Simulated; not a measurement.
A thermal frame of CaF2 (fluorite type), cell Ca32F64, started from the crystal [in the run: the framework stayed ordered while some atoms moved]. Computed with PBE (plane waves, PAW).

| Quantity | Value |
|---|---|
| plane-wave cutoff | 420 eV |
| k-points | Γ only |
| spin | not polarised; no spin-orbit coupling |

A check of the k-sampling: on the last frame of the same run a denser mesh moved the PBE forces by 0.001 eV/Å rms, the static pressure by -0.01 GPa and the free energy by 0 meV/atom.

```xyz
96
Lattice="11.5736 0.0000 0.0000 0.0000 11.5736 0.0000 0.0000 0.0000 11.5736" Properties=species:S:1:pos:R:3:forces:R:3 pbc="T T T"
F     1.0945    3.7913    3.8293  -0.119  -0.039  -0.185
F     0.8955    0.6495    4.0958   0.144  -0.195  -0.406
F     0.6568    1.0057    1.0788   0.323  -0.151   0.194
F     0.5079    3.5999    0.6549   0.167   0.892  -0.237
F     3.3151    3.5347    1.3492   0.481  -0.813  -0.300
F     3.2338   -0.0368    0.6736  -1.126   2.323   0.489
F     4.0355    0.7740    3.5494  -0.009  -0.776  -0.692
F     4.1424    3.2493    4.2391   0.009   0.093  -0.408
Ca   -0.5696   -0.2047   -0.4457   0.076   0.183   0.382
Ca   -0.9740    2.1232    2.2812   1.177   0.330   1.444
Ca    2.2080   -0.5588    2.6470  -0.251   0.265  -1.112
Ca    2.4511    2.0354   -0.4274  -0.085   0.099   0.209
F     3.1375    3.5600    9.6957  -0.633   0.102  -0.096
F    -1.4982    3.5934    9.4157  -0.661   1.897   1.985
F     0.4065    0.8960    6.8045   0.474  -0.801  -0.273
F     1.0180    3.6400    6.8086   0.017  -0.071   0.192
F     3.7945    4.0116    6.6536  -0.228  -0.422   0.304
F     3.1551    0.5586    6.1699   0.371   0.143  -0.116
F     3.3284    0.9252    9.1790  -0.652  -0.639  -0.051
F     5.2787    4.8066    8.7591   0.973   0.017   0.572
Ca   -0.6381   -0.6610    5.2433   0.191   0.549   0.230
Ca   -0.7864    2.2369    8.1484   1.511  -0.276  -1.262
Ca    2.4429   -0.7325    7.7932  -0.531   0.108   0.504
Ca    2.2319    2.4009    5.2560   0.059   0.652   0.305
F     0.2087    9.4056    3.7483   1.553   0.761   0.453
F     0.7479    6.5218    3.2852   0.046   0.632   1.052
F     1.1235    6.8599    0.8023  -0.562  -0.297  -0.353
F     0.9411   10.0024    0.4337  -0.792  -0.684   0.729
F     3.3750    9.2873    1.0599   0.638  -1.014   1.119
F     4.4184    6.6799    0.7562   0.305  -0.282   0.161
F     3.4730    6.2671    3.8008  -0.258   0.904  -0.884
F     3.1889    9.6180    4.2219   0.507   0.949  -1.014
Ca   -0.7107    5.1392   -0.5630  -0.340  -0.252  -0.322
Ca   -0.5399    8.0806    2.3781  -1.148  -2.000  -0.826
Ca    1.9574    5.0473    2.0211  -0.037   0.045   1.011
Ca    2.2240    8.1837   -0.5246   0.353   0.938  -0.832
F     0.2366   12.9763    9.8837   1.147  -0.327   0.408
F     0.6913    9.1455    9.4029  -0.067  -0.238  -0.111
F     0.8576    6.4451    6.2891   0.090   0.603   0.221
F     0.7044    9.4984    6.5759   0.593   0.141  -0.350
F     4.3624    9.8832    6.8906  -0.702   0.137   0.589
F     4.0047    7.1532    6.3056  -0.315   0.348   0.919
F     3.3680    6.6007    9.7218   0.382   0.802  -0.426
F     3.3722    9.8031    9.6460   0.851  -0.731  -0.250
Ca   -0.5901    5.1484    5.1372   0.111  -0.308  -0.378
Ca   -0.5891    7.7846    7.8705   1.037   0.723   0.772
Ca    2.3430    5.1158    8.1296   1.780  -0.714  -1.150
Ca    2.0653    8.0273    4.8521  -0.603  -2.675   1.507
F     6.6828    3.3442    4.1429   1.383  -0.499  -1.187
F     7.1545   -0.0620    4.5884  -0.562   0.518   0.049
F     6.5800    0.9509    1.3879   0.126  -0.691  -0.251
F     6.4844    3.9408    0.9971  -0.317  -0.314   0.365
F     9.1579    3.0896    1.1885  -1.255   1.018  -0.970
F     9.5279    0.4513    1.5022  -0.179  -1.262  -1.299
F     9.3951    0.9605    3.9105   0.512   0.128   1.177
F     9.7973    3.7607    3.9489  -0.553  -0.249  -0.383
Ca    5.0842   -0.5130    0.0570   0.860  -0.696  -0.330
Ca    5.3801    2.3482    2.5745  -1.256   0.969   0.044
Ca    7.9936   -1.0188    2.6014  -0.493   2.260  -0.326
Ca    7.6445    2.3732   -0.4032   0.511  -0.112   0.246
F     8.0051    4.8860   10.4533  -0.469  -0.673   0.558
F     6.9883    2.2962    9.1191   0.749   0.263   1.012
F     6.2231    1.0071    7.1742   0.245  -1.654  -0.660
F     6.5787    3.4436    6.8742   1.025  -0.044  -0.299
F     9.8634    3.8796    6.8044  -0.854   0.088  -0.339
F     9.4420    0.8944    7.1642  -1.365  -1.258  -0.623
F     9.2072    0.7326   10.0358  -0.613  -0.494   0.023
F    12.3582    5.9190    9.1451  -1.675   0.449   1.244
Ca    5.0488   -0.5920    5.0787  -0.224   0.012   1.072
Ca    4.8856    2.2803    8.5321   0.293   1.450  -0.730
Ca    8.0038   -0.6485    8.3545  -0.910   0.828   0.153
Ca    8.1672    1.9293    5.6820  -0.796   0.645  -0.601
F     5.9011    9.0273    4.3632   0.161   0.557  -0.308
F     6.3810    6.6214    3.7269   0.999  -1.252  -0.190
F     7.4663    6.4776    0.7067  -0.726   0.101   0.729
F     6.2335    9.4607    1.6702  -0.038   0.226  -0.390
F     9.1890    9.1320    1.6037   0.442  -1.040  -1.541
F    10.1073    5.8124    1.6684  -0.197   0.319  -1.173
F     9.4299    6.7651    4.0830  -0.321  -0.427  -0.823
F     9.1797    9.7870    4.1314   0.406  -0.388   0.954
Ca    5.6819    5.3670   -0.7386  -0.956   0.464   0.414
Ca    4.8895    7.8431    2.7231  -0.573  -0.122  -0.637
Ca    7.9016    5.1233    2.3322   1.673  -0.128   0.710
Ca    7.9800    8.0053   -0.5350   0.806   1.378  -0.766
F     4.9969   13.5596   10.9933   0.319  -0.591   0.142
F     6.6704    7.1770    9.5974  -0.749  -0.092  -0.183
F     7.3830    5.9436    6.6294  -0.384   1.159  -1.595
F     6.8354    8.9147    7.0370   0.367   0.527   0.454
F     9.3210    9.3971    8.6603   0.465  -0.171   0.435
F     9.9021    7.9956    6.0884  -0.260   0.385   0.408
F     9.8002    6.8297    9.4312  -0.668  -0.506   1.071
F     6.7445   10.1114   10.4420   0.442  -0.142  -0.570
Ca    5.6985    4.7247    5.4004  -2.005   1.130   1.007
Ca    4.9305    8.2022    8.2210   0.080  -0.569  -0.848
Ca    7.8797    4.9727    8.3248   0.332  -1.277  -0.129
Ca    7.9055    8.1699    5.0517  -0.043  -1.156   1.163
```

Problem. At which temperature was this frame sampled?
A) 750 K
B) 1270 K
C) 2160 K
D) 3670 K

Solution. B, 1270 K. The rms force component is 0.76 eV/Å.
